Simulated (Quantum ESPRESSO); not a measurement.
A self-consistent single point of Mg16Al12Ge (I-43m, 29 atoms in the cell) with Quantum ESPRESSO

Method: PBEsol, PseudoDojo standard norm-conserving (PBESOL) pseudopotentials (plane waves; Quantum ESPRESSO 7.5).

Input:

```fortran
&control
    calculation = 'scf'
    prefix = 'scf'
    outdir = './out'
    pseudo_dir = './'
    tprnfor = .true.
    tstress = .true.
/
&system
    ibrav = 3
    celldm(1) = 19.432242712
    nat = 29
    ntyp = 3
    ecutwfc = 85
    occupations = 'smearing'
    smearing = 'gaussian'
    degauss = 0.0073499
/
&electrons
    conv_thr = 1.0d-10
/
ATOMIC_SPECIES
Mg    24.3050  Mg.upf
Al    26.9815  Al.upf
Ge    72.6300  Ge.upf
ATOMIC_POSITIONS crystal
Mg   -0.284820000    0.598310000   -0.598310000
Mg    0.000000000    0.401690000    0.313490000
Mg    0.284820000    0.313490000   -0.313490000
Mg    0.000000000    0.686510000   -0.401690000
Mg   -0.313490000    0.313490000    0.284820000
Mg    0.313490000    0.401690000    0.000000000
Mg   -0.598310000    0.598310000   -0.284820000
Mg   -0.401690000    0.686510000    0.000000000
Mg    0.598310000    0.000000000    0.313490000
Mg   -0.313490000    0.715180000   -0.313490000
Mg    0.313490000    0.000000000    0.598310000
Mg    0.401690000    0.284820000    0.401690000
Mg   -0.333840000    0.333840000   -0.333840000
Mg    0.000000000    0.666160000    0.000000000
Mg    0.333840000    0.000000000    0.000000000
Mg    0.000000000    0.000000000    0.333840000
Al   -0.183240000    0.813270000   -0.813270000
Al    0.000000000    0.186730000    0.630030000
Al    0.183240000    0.630030000   -0.630030000
Al    0.000000000    0.369970000   -0.186730000
Al   -0.630030000    0.630030000    0.183240000
Al    0.630030000    0.186730000    0.000000000
Al   -0.813270000    0.813270000   -0.183240000
Al   -0.186730000    0.369970000    0.000000000
Al    0.813270000    0.000000000    0.630030000
Al   -0.630030000    0.816760000   -0.630030000
Al    0.630030000    0.000000000    0.813270000
Al    0.186730000    0.183240000    0.186730000
Ge    0.000000000    0.000000000    0.000000000
K_POINTS automatic
3 3 3  0 0 0
```

Log, with long lists cut:

```
     G-vector sticks info
     --------------------
     sticks:   dense  smooth     PW     G-vecs:    dense   smooth      PW
     Sum        7225    7225   1913               388353   388353   52925

     bravais-lattice index     =            3
     lattice parameter (alat)  =      19.4322  a.u.
     unit-cell volume          =    3668.9246 (a.u.)^3
     number of atoms/cell      =           29
     number of atomic types    =            3
     number of electrons       =       210.00
     number of Kohn-Sham states=          126
     kinetic-energy cutoff     =      85.0000  Ry
     charge density cutoff     =     340.0000  Ry
     scf convergence threshold =      1.0E-10
     mixing beta               =       0.7000
     number of iterations used =            8  plain     mixing
     Exchange-correlation= PBESOL
                           (   1   4  10   8   0   0   0)

     crystal axes: (cart. coord. in units of alat)
               a(1) = (   0.500000   0.500000   0.500000 )
               a(2) = (  -0.500000   0.500000   0.500000 )
               a(3) = (  -0.500000  -0.500000   0.500000 )

     reciprocal axes: (cart. coord. in units 2 pi/alat)
               b(1) = (  1.000000  0.000000  1.000000 )
               b(2) = ( -1.000000  1.000000  0.000000 )
               b(3) = (  0.000000 -1.000000  1.000000 )

     ./Mg.upf
     Pseudo is Norm-conserving, Zval = 10.0
     Using radial grid of 1510 points,  4 beta functions with:

     ./Al.upf
     Pseudo is Norm-conserving + core correction, Zval =  3.0
     Using radial grid of 1876 points,  6 beta functions with:

     ./Ge.upf
     Pseudo is Norm-conserving + core correction, Zval = 14.0
     Using radial grid of 1560 points,  6 beta functions with:

     atomic species   valence    mass     pseudopotential
     Mg               10.00    24.30500     Mg( 1.00)
     Al                3.00    26.98150     Al( 1.00)
   [... lines left out ...]
         4        Mg     tau(   4) = (  -0.1424100   0.5441000   0.1424100  )
         5        Mg     tau(   5) = (  -0.4559000  -0.1424100   0.1424100  )
         6        Mg     tau(   6) = (  -0.0441000   0.3575900   0.3575900  )
   [... 18 lines left out ...]
        25        Al     tau(  25) = (   0.0916200   0.0916200   0.7216500  )
        26        Al     tau(  26) = (  -0.4083800   0.4083800  -0.2216500  )
        27        Al     tau(  27) = (  -0.0916200  -0.0916200   0.7216500  )
        28        Al     tau(  28) = (  -0.0916200   0.0916200   0.2783500  )
        29        Ge     tau(  29) = (   0.0000000   0.0000000   0.0000000  )

     number of k points=     4  Gaussian smearing, width (Ry)=  0.0073
                       cart. coord. in units 2pi/alat
        k(    1) = (   0.0000000   0.0000000   0.0000000), wk =   0.0740741
        k(    2) = (   0.0000000  -0.3333333   0.3333333), wk =   0.8888889
        k(    3) = (  -0.3333333   0.6666667  -0.3333333), wk =   0.5925926
        k(    4) = (   0.0000000   0.0000000   0.6666667), wk =   0.4444444

     Dense  grid:   388353 G-vectors     FFT dimensions: ( 100, 100, 100)

     Initial potential from superposition of free atoms

     starting charge     209.9586, renormalised to     210.0000
     Self-consistent Calculation

     iteration #  1     ecut=    85.00 Ry     beta= 0.70
     Davidson diagonalization with overlap
     ethr =  1.00E-02,  avg # of iterations =  7.0

     Threshold (ethr) on eigenvalues was too large:
     Diagonalizing with lowered threshold

     Davidson diagonalization with overlap
     ethr =  2.46E-04,  avg # of iterations =  4.0

     total energy              =   -2131.65713544 Ry
     estimated scf accuracy    <       0.47389061 Ry

     iteration #  2     ecut=    85.00 Ry     beta= 0.70
     Davidson diagonalization with overlap
     ethr =  2.26E-04,  avg # of iterations =  6.2

     total energy              =   -2131.56677662 Ry
     estimated scf accuracy    <       1.22040078 Ry

     iteration #  3     ecut=    85.00 Ry     beta= 0.70
     Davidson diagonalization with overlap
     ethr =  2.26E-04,  avg # of iterations =  4.8

     total energy              =   -2131.78615946 Ry
     estimated scf accuracy    <       0.27469240 Ry

   [... 6 blocks of this kind left out ...]

     iteration # 10     ecut=    85.00 Ry     beta= 0.70
     Davidson diagonalization with overlap
     ethr =  3.42E-12,  avg # of iterations =  4.0

     total energy              =   -2131.83408162 Ry
     estimated scf accuracy    <          4.5E-10 Ry

     iteration # 11     ecut=    85.00 Ry     beta= 0.70
     Davidson diagonalization with overlap
     ethr =  2.15E-13,  avg # of iterations =  4.0
     End of self-consistent calculation

          k = 0.0000 0.0000 0.0000 ( 48653 PWs)   bands (ev):

   -68.5753 -68.5753 -68.5753 -68.5753 -68.3257 -68.3240 -68.3240 -68.3240
   -68.3234 -68.3234 -68.3225 -68.3225 -68.3225 -68.3223 -68.3223 -68.3223
   -35.5475 -35.5475 -35.5475 -35.5475 -35.5390 -35.5390 -35.5389 -35.5389
   -35.5389 -35.5388 -35.5388 -35.5388 -35.3151 -35.3151 -35.3102 -35.3102
   -35.3102 -35.3066 -35.3066 -35.3066 -35.3064 -35.3064 -35.3053 -35.3009
   -35.3009 -35.3009 -35.3003 -35.3003 -35.3003 -35.2977 -35.2977 -35.2963
   -35.2963 -35.2963 -35.2947 -35.2947 -35.2947 -35.2915 -35.2899 -35.2899
   -35.2899 -35.2878 -35.2858 -35.2858 -35.2858 -35.2840 -35.2840 -35.2840
   -17.7496 -17.7496 -17.7496 -17.7440 -17.7440  -2.9786  -0.7134  -0.3440
    -0.3440  -0.3440   0.8399   0.8399   1.1474   1.1474   1.1474   1.4818
     1.4818   1.4818   3.2843   3.4555   3.4555   3.4555   3.6356   3.6356
     4.7512   5.1619   5.1619   5.1619   6.0039   6.0039   6.0039   6.0119
     6.0119   6.0119   6.2693   6.2693   6.2693   6.3141   6.3141   6.3397
     6.3397   6.3397   6.7217   6.9275   6.9275   7.5390   7.5390   7.5390
     8.5603   8.5603   8.9920   8.9920   8.9920   9.0750   9.0750   9.0750
     9.5176   9.6210   9.6210   9.6210  10.9052  11.1048

          k = 0.0000-0.3333 0.3333 ( 48538 PWs)   bands (ev):

   -68.5753 -68.5753 -68.5753 -68.5753 -68.3254 -68.3246 -68.3240 -68.3240
   -68.3233 -68.3230 -68.3225 -68.3225 -68.3225 -68.3223 -68.3223 -68.3223
   -35.5476 -35.5475 -35.5475 -35.5475 -35.5390 -35.5389 -35.5389 -35.5389
   -35.5389 -35.5388 -35.5388 -35.5388 -35.3179 -35.3160 -35.3116 -35.3103
   -35.3082 -35.3065 -35.3063 -35.3058 -35.3055 -35.3051 -35.3049 -35.3028
   -35.3010 -35.3008 -35.3002 -35.2995 -35.2990 -35.2976 -35.2973 -35.2968
   -35.2965 -35.2964 -35.2940 -35.2930 -35.2930 -35.2915 -35.2902 -35.2899
   -35.2895 -35.2878 -35.2874 -35.2861 -35.2861 -35.2856 -35.2846 -35.2845
   -17.7496 -17.7496 -17.7496 -17.7440 -17.7440  -2.8929  -1.1301  -0.5432
    -0.4249  -0.1540   0.6258   0.6536   1.0444   1.4681   1.5727   1.8213
   [... lines left out ...]
     the Fermi energy is     7.3276 ev
!    total energy              =   -2131.83408162 Ry
   [... lines left out ...]

     convergence has been achieved in  11 iterations

     Forces acting on atoms (cartesian axes, Ry/au):

     atom    1 type  1   force =     0.00171879   -0.00042771    0.00171879
     atom    2 type  1   force =    -0.00171879    0.00042771    0.00171879
     atom    3 type  1   force =    -0.00171879   -0.00042771   -0.00171879
     atom    4 type  1   force =     0.00171879    0.00042771   -0.00171879
     atom    5 type  1   force =     0.00042771    0.00171879   -0.00171879
     atom    6 type  1   force =    -0.00042771    0.00171879    0.00171879
   [... 18 lines left out ...]
     atom   25 type  2   force =     0.00039058    0.00039058   -0.00218212
     atom   26 type  2   force =     0.00039058   -0.00039058    0.00218212
     atom   27 type  2   force =    -0.00039058   -0.00039058   -0.00218212
     atom   28 type  2   force =    -0.00039058    0.00039058    0.00218212
     atom   29 type  3   force =    -0.00000000   -0.00000000    0.00000000

     Total force =     0.014612     Total SCF correction =     0.000024

          total   stress  (Ry/bohr**3)                   (kbar)     P=       28.43
   0.00019329   0.00000000  -0.00000000           28.43        0.00       -0.00
   0.00000000   0.00019329   0.00000000            0.00       28.43        0.00
  -0.00000000   0.00000000   0.00019329           -0.00        0.00       28.43

   JOB DONE.
```

The run converged in 11 iterations.

The starting cell comes from a database of computed structures (which also holds hypothetical and non-ambient phases and stackings), without a prior relaxation at this level. Its lattice was rescaled by a random factor within 2.5 % of one.

Cost on one core of a shared machine: roughly 6 min.
